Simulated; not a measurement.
Element substitutions in MgB2

Take MgB2 (space group P6/mmm, No. 191) as the base.

```
MgB2
1.0
    3.07427     0.00000     0.00000
   -1.53713     2.66239     0.00000
    0.00000     0.00000     3.52750
Mg B
1 2
Direct
  0.00000   0.00000   0.00000
  0.66667   0.33333   0.50000
  0.33333   0.66667   0.50000
```

Each row replaces one element on all its sites; cell and atoms are relaxed.

Levels (PAW): PBE (420 eV, no SOC); PBEsol (420 eV, without spin-orbit coupling).

The base cell above is that of PBE; each level relaxes its own structures.

```
case     lattice parameter a, PBE  lattice parameter a, PBEsol
-------  ------------------------  ---------------------------
B → Be                    3.945 Å                      3.934 Å
Mg → Ca                   3.220 Å                      3.198 Å
Mg → Na                   3.035 Å                      3.023 Å
```

PBE lies above PBEsol in every row, by 0.012 Å to 0.022 Å. They put the cases in the same order.

Stability against distortions was not tested. As relaxed here, MgBe2 and NaB2 are hypothetical phases, not in the database extracts checked. For CaB2 in this form, whether it has been made was not checked. All final runs are without spin polarisation. An odd electron count without spin: NaB2. MgBe2 and NaB2 kept the parent's space group and atomic sites on relaxing, but their c/a ratios moved far from that of MgB2: much lower in MgBe2, higher in NaB2.
